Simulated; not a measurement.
wurtzite ZnO, (0001) cell, strained to GaN +3.0% (held in plane at the lattice of GaN strained by +3 %): strain +1.07 and +1.07 % in plane, -1.00 % along the normal after relaxing.

```
CELL_PARAMETERS angstrom
      3.31469     0.00000     0.00000
     -1.65734     2.87060     0.00000
      0.00000     0.00000     5.24081
ATOMIC_POSITIONS crystal
  Zn 0.33333 0.66667 0.99595
  O  0.33333 0.66667 0.38005
  Zn 0.66667 0.33333 0.49595
  O  0.66667 0.33333 0.88005
```

Methods: PBE (plane waves to 420 eV, PAW); r2SCAN (plane waves to 500 eV, PAW); PBE with spin-orbit coupling (plane waves to 420 eV, PAW); HSE06 (plane waves to 420 eV, PAW); HSE06 with spin-orbit coupling (plane waves to 420 eV, PAW). Geometries and values that name no level are of the first. Values not marked SOC have no spin–orbit coupling; PBE gaps are too small against experiment. Its k-point mesh 12×12×6, Fermi–Dirac width 0.01 eV. HSE06 ran on meshes of its own (9×9×4, 6×6×3); its edges and gaps are taken over the mesh and over extra points off it, mostly where PBE has its edges.

All levels ran on one geometry.

```tsv
level	mesh	gap (eV)	valence edge over the mean potential (eV)	conduction edge (eV)
PBE	12×12×6	0.75	2.94	3.69
r2SCAN	12×12×6	1.18	2.56	3.74
HSE06	9×9×4	2.42	1.69	4.11
PBE+SOC	12×12×6	0.73	2.95	3.69
HSE06+SOC	6×6×3	2.42	1.70	4.11
```
